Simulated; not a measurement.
Checking a run of the unnamed code on a (110) slab of Cu3Au (cut from a parent of space group no. 221; 8 atoms in the cell). The aim is a self-consistent single point with DFT, PBE, plane waves, default PAW files.

Cell that was meant: a = 3.7096 Å, b = 5.2462 Å, c = 17.9620 Å, α = 90.00°, β = 90.00°, γ = 90.00°.

Part of the input:

```yaml
  occupations:
    method: cold
    width: 0.02 Ry
  max_iter: 40
  convergence:
    dr2_threshold: 1.0e-22 eV
output:
  forces: true
  eigenvalues: true
```

Output, abridged:

```
WARN basis.ecutwfc = 420 eV, the default
WARN dft: RAYON_NUM_THREADS=1 ignored (pool sized by the plan → 1); use --threads N
   [... lines left out ...]
Bands: 92, of which v1, the nominal top of the filled ones, is band 76 counted from 1 (75 counted from 0)
Symmetry: 4 space group operations
Space group: Pmm2 (ITA 25), of the structure as read, at distance tolerance 7.0e-5 Å
k-points: 9 of 20
Initial density: superposition of atomic densities (neutral atoms: chi_scale 0, normalization atom), corrected by the library's trained network
Initial wavefunctions: pseudopotential atomic-orbital guess
Eigensolver: davidson
Functional: x = pbe(κ = 0.804, μ = 0.2195149727645171), c = pbe(β = 0.06672455060314922)
SCF iter   1: F=—  HF=-66046.551630 eV  |F-HF|=—  |Δ(HF+E_count)|=         —  Δρ=2.64e-3  dr2=1.14e-1  ethr=1.77e-3  ⟨swp⟩=7.9  Hψ=3470  notcnv=0
all-band conjugate gradients solve this SCF's bands
preconditioner: auto → LDOS
SCF iter   2: F=—  HF=-66046.577606 eV  |F-HF|=—  |Δ(HF+E_count)|=   2.60e-2  S|Δr|=    0.00e0  Δρ=5.01e-3  dr2=8.29e-2  ethr=7.48e-5  ⟨swp⟩=2.2  Hψ=1447  notcnv=0  defer=12
   [... lines left out ...]
SCF iter  30: F=—  HF=-66046.559157 eV  |F-HF|=—  |Δ(HF+E_count)|=  1.46e-11  S|Δr|=    0.00e0  Δρ=6.94e-13  dr2=1.16e-21  ethr=9.19e-19 (applied; sched 1.00e-12)  ⟨swp⟩=1.1  Hψ=770  notcnv=0  defer=59
SCF iter  31: F=—  HF=-66046.559157 eV  |F-HF|=—  |Δ(HF+E_count)|=  1.46e-11  S|Δr|=    0.00e0  Δρ=3.93e-13  dr2=3.46e-22  ethr=9.19e-19 (applied; sched 1.00e-12)  ⟨swp⟩=1.0  Hψ=769  notcnv=0  defer=59
SCF iter  32: F=-66046.559157 eV  HF=-66046.559157 eV  |F-HF|=2.91e-11  |Δ(HF+E_count)|=    0.00e0  S|Δr|=    0.00e0  Δρ=1.45e-13  dr2=4.56e-23  ethr=1.00e-12  ⟨swp⟩=11.9  Hψ=2489  notcnv=0
SCF 1 converged in 32 iterations: F = -66046.559157 eV  dr2 = 4.56e-23
Stability not checked (fill_not_monotonic)
Free energy (F): -66046.559157 eV
Internal energy: -66046.565264 eV  (E = F + TS)
E sigma→0 (E₀):  -66046.561192 eV
Entropy (-TS):   0.006107 eV (0.763 meV/atom)
Fermi energy:    2.331633 eV
--- Forces (eV/Å), atoms counted from 1 ---
  atom   1  Cu     0.00000000    -0.38225270     0.26868174
  atom   2  Cu    -0.00000000     0.38225270     0.26868174
  atom   3  Cu     0.00000000     0.00000000    -0.78756932
   [... lines left out ...]
  atom   8  Au    -0.00000000     0.00000000     0.41000684
--- Stress (GPa, compression-positive) ---
       -0.785529       0.000000       0.000000
        0.000000      -0.716534       0.000000
        0.000000       0.000000       0.609329
  P = ⅓ Tr σ = -0.2976 GPa (-2.976 kbar)
  The stress holds the Pulay correction. Without it, at fixed plane waves, as pw.x and ABINIT print it: P = -0.3293 GPa
```

Can these results be used? Check the input.

The results can be used. The input holds a threshold far tighter than needed, beside a limit on iterations, which can do harm: each further decade of the residual costs iterations, and near the noise of double precision and of the grids the loop may never get there. Here it did none. The run converged in 32 iterations, and against the sound input the free energy is nearly the same (within 1 meV/atom) and the largest force stays at 0.914 eV/Å. It cost iterations: the sound input took 11.

An input that runs soundly differs in these lines (not the only fix; some lines may just follow from the change or write a value another way):
```diff
-  max_iter: 40
-  convergence:
-    dr2_threshold: 1.0e-22 eV
```

With that input, the run converged in 11 iterations: free energy E − TS (on the zero of these files) -66046.5592 eV; Fermi level (on the code's own zero) 2.33 eV; pressure averaged over the cell with its vacuum -0.30 GPa; largest force (vector length) 0.914 eV/Å (DFT, PBE, plane waves, default PAW files).

On the sound input: the starting cell comes from a database of computed structures (which also holds hypothetical and non-ambient phases and stackings), without a prior relaxation at this level. The slab is cut from that crystal, and its faces are unrelaxed. Its lattice was rescaled in the plane by a random factor within 2.5 % of one. Spin-orbit coupling is off. Spin polarisation is off. The two faces of this cut differ, and no dipole correction was used. Without a gap this mesh is coarse (it stands for a supercell whose shortest in-plane vector is 19 Å).

Keys are those of the unnamed code.
